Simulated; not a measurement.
System: SrZn2As2 (P-3m1, No. 164, 5 atoms in the cell; start mp-7770). Method: PBEsol (plane waves, PAW).

Settings: plane-wave cutoff 520 eV, 12×12×6 k mesh (along the axes of the cell as run), Fermi–Dirac smearing 0.01 eV, scalar-relativistic PAW data made under PBE.

Cell (relaxed with PBEsol):

SrZn₂As₂ has the trigonal space group P-3m1 (No. 164), Pearson symbol hP5. Conventional cell: a = 4.1821 Å, b = 4.1821 Å, c = 7.1852 Å, α = 90.00°, β = 90.00°, γ = 120.00°. Sr on 1a sees 6 As at 3.099 Å (octahedral). Zn on 2d has 4 As at 2.520–2.579 Å (tetrahedral). As on 2d is surrounded by 4 Zn at 2.520–2.579 Å and 3 Sr at 3.099 Å. (Neighbours: up to the widest gap in distance over summed covalent radii, below 1.35, at either atom; cation-cation and far metal-metal contacts left out.)

### Question
Predict the band gap.

### Answer

* **band gap**: 0.33 eV

Spin–orbit coupling is not included.

Computed values are for the static lattice.

A start named mp-… is a Materials Project structure, which need not be a measured phase.

The program is a first-principles code.
